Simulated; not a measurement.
N on the 1x1 (10-10) surface of wurtzite AlN (cut with top plane Al + N), one in a 1x1 cell, energies for each (15.7 Å²). Energies are against ½ N2(g), without zero-point or thermal terms; each row is named by its start (#2, #3: further inequivalent places of a kind).

Host crystal: wurtzite AlN, with a band gap (PBE, scalar-relativistic without spin-orbit coupling).

All values below come from PBE (plane waves to 420 eV, PAW).

Model: 17-atom slab, 8.9 Å thick at the start under the adsorbate (thin: gaps and levels are the slab's own), 6x4x1 mesh, Fermi-Dirac 0.01 eV, dipole correction, 8 atoms held, the rest relaxed; each run with such symmetry as its start has; spin-polarised, no spin-orbit, no U, no dispersion correction.

A negative adsorption energy means that the adsorbate is more stable on the surface than in its reference. Starts that drift may end in the same place. Heights count from the host atoms within 0.3 Å of the top one. Moments of ungapped slabs depend on the mesh. The cell holds an odd number of electrons (69 valence electrons), so the rows at 0.0 μB are non-magnetic solutions with partly filled bands; a spin-polarised state may lie lower there, and the order of starts close in energy is not settled.

| starting site | E_ads (eV) | height (Å) | nearest host atom (Å) | bonded to | change of the vacuum step (eV) | lateral drift (Å) | moment (μB) |
|---|---|---|---|---|---|---|---|
| top N (the adsorbate paired with a surface N atom) | 2.74 | 1.33 | N 1.48 | Al + N | 2.68 | 0.6 | 1.0 |
| top Al | 4.42 | 1.97 | Al 1.96 | Al | 1.72 | 0.7 | 3.0 |
| top Al #2 | 4.76 | 0.88 | N 1.82 | Al | 1.61 | 0.8 | 0.0 |
| hollow Al-Al-N-N (the adsorbate paired with a surface N atom) | 2.64 | 1.30 | N 1.45 | Al + N | 2.88 | 1.4 | 0.0 |
| hollow beside Al (the adsorbate paired with a surface N atom) | 2.60 | 0.90 | N 1.45 | Al + N | 1.32 | 0.5 | 1.0 |
| bridge Al-Al-Al-N (span 3.1 Å) | 4.17 | 1.22 | Al 1.99 | 2 Al | 1.32 | 1.1 | 3.0 |
